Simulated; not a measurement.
## Pressure series in Co2C

The parent structure is Co2C (space group Pnnm, No. 58; a = 4.3006 Å, b = 4.3139 Å, c = 2.8402 Å; non-magnetic).

Cell and atoms are relaxed at each pressure.

The values are results of PBEsol, spin-orbit coupling left out, earlier PAW set, not measurements.

| pressure (GPa) | volume per atom (Å³/atom) |
|---|---|
| -2 | 8.845 |
| 0 | 8.782 |
| 0.3 | 8.773 |
| 0.7 | ? |
| 1.5 | 8.737 |
| 3 | 8.693 |
| 5 | 8.637 |
| 7.5 | 8.569 |
| 10 | 8.504 |

Problem. Fit the third-order Birch–Murnaghan form P(V) = (3B₀/2)[(V₀/V)^(7/3) − (V₀/V)^(5/3)]·[1 + (3/4)(B₀′ − 4)((V₀/V)^(2/3) − 1)] (squares taken in P) to the rows shown and predict the withheld row.

Solution. Least squares on the printed values gives V₀ = 8.782 Å³/atom, B₀ = 287 GPa, B₀′ = 4.9; this predicts 8.761 Å³/atom, and the run gives 8.761 Å³/atom, in agreement.

Load acts through the strain it causes; cell and atoms are relaxed under it. Stability against distortions was not tested. No other phases were tried under pressure. Seeded moments were not kept for the base. The final runs are not spin-polarised.
